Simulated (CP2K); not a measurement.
Short convergence ladders for RuO2 (Cmm2, 6 atoms in the cell)

```yaml
crystal:
  lattice:
    - [4.50347, 0.00000, 0.00000]
    - [0.00000, 4.50347, 0.00000]
    - [0.00000, 0.00000, 3.11933]
  atoms:
    - { symbol: Ru, position: [0.00000, 0.00000, 0.01603] }
    - { symbol: Ru, position: [0.50000, 0.50000, 0.50000] }
    - { symbol: O, position: [0.30600, 0.30600, 0.00000] }
    - { symbol: O, position: [0.80600, 0.19400, 0.50000] }
    - { symbol: O, position: [0.19400, 0.80600, 0.50000] }
    - { symbol: O, position: [0.69400, 0.69400, 0.00000] }
```

Base method: PBEsol, GPW, DZVP-MOLOPT-SR-GTH basis, GTH-PBE potentials (GTH_POTENTIALS) run with CP2K 2026.2.

Base settings: CUTOFF = 500 Ry; REL_CUTOFF = 50 Ry; SMEAR/METHOD = FERMI_DIRAC; ELECTRONIC_TEMPERATURE = 1160.45 K; KPOINTS/SCHEME = MONKHORST-PACK 4 4 5; GAMMA_CENTERED = T; XC_FUNCTIONAL = PBE:PBESOL; Ru/BASIS_SET = DZVP-MOLOPT-SR-GTH-q16; Ru/POTENTIAL = GTH-PBE-q16; O/BASIS_SET = DZVP-MOLOPT-SR-GTH-q6.

**The k-point mesh**

Moved along: GAMMA_CENTERED.

The second cell is the first with its lattice scaled by 0.98.

Only quantities that move along the ladder and can be compared are tabulated.

```tsv
KPOINTS/SCHEME	free energy less the last step's (meV/atom)	energy of the compressed cell less the first (meV/atom)	pressure (GPa)	largest difference of a force vector from the last step's (eV/Å)
MONKHORST-PACK 1 1 2	-9.73	3.62	-7.61	1.379
MONKHORST-PACK 2 2 3	11.55	20.71	-3.52	0.191
MONKHORST-PACK 3 3 5	2.48	19.65	-3.76	0.052
MONKHORST-PACK 4 4 5	0.29	19.34	-3.84	0.017
MONKHORST-PACK 4 4 6	0.63	19.60	-3.78	0.024
MONKHORST-PACK 6 6 8	0.00	19.46	-3.82	0.000
```

Coarsest KPOINTS/SCHEME that holds the energy of the compressed cell less the first within 1 meV/atom of the last step, with all finer ones: MONKHORST-PACK 3 3 5; the step before is off by 1.3 meV/atom.

Coarsest KPOINTS/SCHEME that holds the pressure within 0.5 GPa of the last step, with all finer ones: MONKHORST-PACK 2 2 3; the step before is off by 3.8 GPa.

Coarsest KPOINTS/SCHEME that holds the forces within 0.02 eV/Å: not settled: the last two steps still differ by 0.024 eV/Å, over half the tolerance, so the ladder does not show it.

The energy difference between the two cells stays within 1 meV/atom of the last step's from MONKHORST-PACK 3 3 5 on, the total only from MONKHORST-PACK 4 4 5 on: much of the error is common to both cells and cancels.

**The k-point mesh at a smearing width of 0.02 eV**

In this ladder: ELECTRONIC_TEMPERATURE = 232.09 K.

Only quantities that move along the ladder and can be compared are tabulated.

```csv
KPOINTS/SCHEME,free energy less the last step's (meV/atom),pressure (GPa),largest difference of a force vector from the last step's (eV/Å)
MONKHORST-PACK 3 3 4,5.68,-3.73,0.084
MONKHORST-PACK 4 4 5,0.00,-4.08,0.057
MONKHORST-PACK 6 6 8,1.03,-3.99,0.025
MONKHORST-PACK 7 7 10,0.00,-3.99,0.000
```

Coarsest KPOINTS/SCHEME that holds the free energy within 5 meV/atom of the last step, with all finer ones: MONKHORST-PACK 4 4 5; the step before is off by 5.7 meV/atom.

Coarsest KPOINTS/SCHEME that holds the pressure within 0.05 GPa of the last step, with all finer ones: MONKHORST-PACK 6 6 8; the step before is off by 0.09 GPa.

Coarsest KPOINTS/SCHEME that holds the forces within 0.02 eV/Å: not settled: the last two steps still differ by 0.025 eV/Å, over half the tolerance, so the ladder does not show it.

On the base run: the starting cell has typed, rounded lattice constants, without a prior relaxation at this level. Its lattice was rescaled by up to half a per cent. One atom was moved a little off its site on purpose. Spin polarisation is off. Values carry the incompleteness of an atom-centred basis. The potentials were made for another functional than the one used. In the base run, with a pressure of about -4 GPa the cell is away from its equilibrium volume at this level. In the base run, forces exceed 1 eV/Å. Without a gap this mesh is coarse (it stands for a supercell whose shortest vector is 16 Å).
